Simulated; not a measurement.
Results of HSE06 form with 50 % exact exchange (PAW) for SnS (F-43m, No. 216; start mp-10013; another space group than a measured phase of this formula).

Run with plane-wave cutoff 460 eV, 8×8×8 k mesh, Fermi–Dirac smearing 0.01 eV, scalar-relativistic PAW data made under PBE.

Cell (relaxed with PBEsol):

```cif
data_S4Sn4
_chemical_formula_sum 'Sn4 S4'
_space_group_name_H-M_alt 'F-43m'
_space_group_IT_number 216
_space_group_name_Hall 'F -4 2 3'
_cell_length_a 6.41851
_cell_length_b 6.41851
_cell_length_c 6.41851
_cell_angle_alpha 90.000
_cell_angle_beta 90.000
_cell_angle_gamma 90.000
loop_
_atom_site_label
_atom_site_type_symbol
_atom_site_symmetry_multiplicity
_atom_site_Wyckoff_symbol
_atom_site_fract_x
_atom_site_fract_y
_atom_site_fract_z
_atom_site_occupancy
Sn1 Sn 4 a 0.00000 0.00000 0.00000 1
S1 S 4 d 0.75000 0.75000 0.75000 1
```
(The calculation used a cell of 2 atoms; values per cell refer to that cell.)

Q: Give the computed band gap, smallest direct gap on the k points sampled and direct gap at Γ.

A: 
* **band gap**: 0.78 eV (on the SCF k mesh)
* **smallest direct gap on the k points sampled**: 1.55 eV
* **direct gap at Γ**: 6.28 eV

Note: cell and atoms aren't relaxed at this level (pressure 1.0 GPa).

Spin–orbit coupling is not included.

Computed values are for the static lattice.

It cost very roughly 4 core-minutes of CPU time.

A start named mp-… is a Materials Project structure, which can be a computed phase never made.
